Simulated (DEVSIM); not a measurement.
System: Pt/Ta2O5/n-Si capacitor, at 300 K.

```
layer (left to right)  material  thickness (nm)  Nd (cm⁻³)
---------------------  --------  --------------  ---------
1                         Ta2O5            16.0          -
2                            Si             860     4.5e16
```

Metal gate on the left, work function 5.6 eV. Fixed charge at the semiconductor interface -3.2e10 cm⁻² (in units of +e); no interface traps.

Constants are typed, rounded textbook-type inputs, not results; the design itself was drawn at random and stands for no fabricated device. Values at 300 K.

```tsv
parameter	Ta2O5	Si
gap (eV)	4.4	1.124
affinity (eV)	3.3	4.05
permittivity	24	11.7
Nc (cm⁻³)	-	2.86e19
Nv (cm⁻³)	-	3.1e19
```

Simulated with DEVSIM: 1D Poisson equation in equilibrium, Boltzmann statistics, complete ionisation; no quantum confinement or tunnelling. Metal contacts follow the ideal Schottky-Mott rule: no Fermi-level pinning, no interface dipoles.

**Question.** Tabulate band edges, carrier densities and field at 0.7 V on the gate.

**Answer.** Energies count from the Fermi level of the right contact; mesh points crowd at the junctions.

```json
[
 {"x (μm)": "0.000", "Ec (eV)": "1.600", "Ev (eV)": "-2.800", "n (cm⁻³)": "< 1e2", "p (cm⁻³)": "< 1e2", "field (V/cm)": "-42000"},
 {"x (μm)": "0.001139", "Ec (eV)": "1.595", "Ev (eV)": "-2.805", "n (cm⁻³)": "< 1e2", "p (cm⁻³)": "< 1e2", "field (V/cm)": "-42000"},
 {"x (μm)": "0.003227", "Ec (eV)": "1.587", "Ev (eV)": "-2.813", "n (cm⁻³)": "< 1e2", "p (cm⁻³)": "< 1e2", "field (V/cm)": "-42000"},
 {"x (μm)": "0.007058", "Ec (eV)": "1.571", "Ev (eV)": "-2.829", "n (cm⁻³)": "< 1e2", "p (cm⁻³)": "< 1e2", "field (V/cm)": "-42000"},
 {"x (μm)": "0.01268", "Ec (eV)": "1.547", "Ev (eV)": "-2.853", "n (cm⁻³)": "< 1e2", "p (cm⁻³)": "< 1e2", "field (V/cm)": "-42000"},
 {"x (μm)": "0.01481", "Ec (eV)": "1.538", "Ev (eV)": "-2.862", "n (cm⁻³)": "< 1e2", "p (cm⁻³)": "< 1e2", "field (V/cm)": "-42000"},
 {"x (μm)": "0.01597", "Ec (eV)": "1.533", "Ev (eV)": "-2.867", "n (cm⁻³)": "< 1e2", "p (cm⁻³)": "< 1e2", "field (V/cm)": "-55000"},
 {"x (μm)": "0.01774", "Ec (eV)": "0.767", "Ev (eV)": "-0.357", "n (cm⁻³)": "3700000", "p (cm⁻³)": "3.2e13", "field (V/cm)": "-89000"},
 {"x (μm)": "0.02073", "Ec (eV)": "0.741", "Ev (eV)": "-0.383", "n (cm⁻³)": "1.0e7", "p (cm⁻³)": "1.1e13", "field (V/cm)": "-87000"},
 {"x (μm)": "0.02683", "Ec (eV)": "0.689", "Ev (eV)": "-0.435", "n (cm⁻³)": "7.6e7", "p (cm⁻³)": "1.5e12", "field (V/cm)": "-83000"},
 {"x (μm)": "0.03922", "Ec (eV)": "0.591", "Ev (eV)": "-0.533", "n (cm⁻³)": "3.3e9", "p (cm⁻³)": "3.5e10", "field (V/cm)": "-74000"},
 {"x (μm)": "0.07984", "Ec (eV)": "0.346", "Ev (eV)": "-0.778", "n (cm⁻³)": "4.4e13", "p (cm⁻³)": "2700000", "field (V/cm)": "-46000"},
 {"x (μm)": "0.1470", "Ec (eV)": "0.182", "Ev (eV)": "-0.942", "n (cm⁻³)": "2.5e16", "p (cm⁻³)": "4600", "field (V/cm)": "-7100"},
 {"x (μm)": "0.2838", "Ec (eV)": "0.167", "Ev (eV)": "-0.957", "n (cm⁻³)": "4.5e16", "p (cm⁻³)": "2600", "field (V/cm)": "≈ 0"},
 {"x (μm)": "0.6086", "Ec (eV)": "0.167", "Ev (eV)": "-0.957", "n (cm⁻³)": "4.5e16", "p (cm⁻³)": "2600", "field (V/cm)": "≈ 0"},
 {"x (μm)": "0.7451", "Ec (eV)": "0.167", "Ev (eV)": "-0.957", "n (cm⁻³)": "4.5e16", "p (cm⁻³)": "2600", "field (V/cm)": "≈ 0"},
 {"x (μm)": "0.8122", "Ec (eV)": "0.167", "Ev (eV)": "-0.957", "n (cm⁻³)": "4.5e16", "p (cm⁻³)": "2600", "field (V/cm)": "≈ 0"},
 {"x (μm)": "0.8452", "Ec (eV)": "0.167", "Ev (eV)": "-0.957", "n (cm⁻³)": "4.5e16", "p (cm⁻³)": "2600", "field (V/cm)": "≈ 0"},
 {"x (μm)": "0.8648", "Ec (eV)": "0.167", "Ev (eV)": "-0.957", "n (cm⁻³)": "4.5e16", "p (cm⁻³)": "2600", "field (V/cm)": "≈ 0"},
 {"x (μm)": "0.8711", "Ec (eV)": "0.167", "Ev (eV)": "-0.957", "n (cm⁻³)": "4.5e16", "p (cm⁻³)": "2600", "field (V/cm)": "≈ 0"},
 {"x (μm)": "0.8742", "Ec (eV)": "0.167", "Ev (eV)": "-0.957", "n (cm⁻³)": "4.5e16", "p (cm⁻³)": "2600", "field (V/cm)": "≈ 0"},
 {"x (μm)": "0.8760", "Ec (eV)": "0.167", "Ev (eV)": "-0.957", "n (cm⁻³)": "4.5e16", "p (cm⁻³)": "2600", "field (V/cm)": "≈ 0"}
]
```
